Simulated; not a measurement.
## (Hf,Sn)O2: Hf$_{5}$Sn$_{3}$O$_{16}$

A 24-atom cell of (Hf,Sn)O2 started in the polar orthorhombic (Pca2_1) structure, site fractions Hf 0.625, Sn 0.375, short-range order +0.20 among the nearest mixed sites of the first mixed sublattice (0 is random, a negative value favours unlike neighbours), space group P1 at the end.

Values marked by level come from PBE (plane waves to 420 eV, PAW); PBE with spin-orbit coupling (plane waves to 420 eV, PAW). Geometries and values that name no level are of the first. Values not marked SOC have no spin–orbit coupling. Its k-point mesh 4×2×4, Fermi–Dirac width 0.01 eV.

* **volume per atom**: 12.48 Å³
* **Hf–O bonds (within 1.22 times the sum of covalent radii)**: 2.109 Å on average, from 2.036 to 2.196 (30)
* **O–Sn bonds (within 1.22 times the sum of covalent radii)**: 2.099 Å on average, from 2.044 to 2.157 (18)
* **check of the structure type**: not passed: over a tenth of the atoms count other neighbours than the ideal type within 1.2 times their shortest bond (scaled by covalent radii), so no mixing enthalpy is given
* **PBE gap over the mesh and listed points off it**: 3.06 eV
* **PBE+SOC gap over the mesh and listed points off it**: 3.07 eV

```xyz
24
Lattice="5.8022 0.0020 0.0012 0.0014 9.7838 -0.0296 -0.0025 -0.0171 5.2771" Properties=species:S:1:pos:R:3 pbc="T T T"
Hf     3.3465     3.6761     1.5710
Sn     3.3660     8.5346     1.5025
Hf     5.3678     3.6692     4.2093
Hf     5.3835     8.5441     4.1417
Hf     2.4758     1.2010     4.1950
Sn     2.4297     6.1128     4.1725
Hf     0.4413     1.2174     1.5572
Sn     0.4803     6.1144     1.5280
O      4.9931     4.7759     0.6675
O      4.9658     9.6633     0.5962
O      3.7237     4.7754     3.3059
O      3.7115     9.6376     3.2396
O      0.8036     0.1319     3.2969
O      0.8338     5.0005     3.2652
O      2.0708     0.0977     0.6493
O      2.0858     5.0086     0.6327
O      2.0940     2.3127     2.4605
O      2.0365     7.2610     2.4533
O      0.8235     2.3178    -0.1761
O      0.8156     7.2170    -0.2083
O      3.7268     2.5796    -0.1746
O      3.7262     7.4469    -0.2276
O      4.9895     2.5738     2.4687
O      4.9623     7.4276     2.4206
```
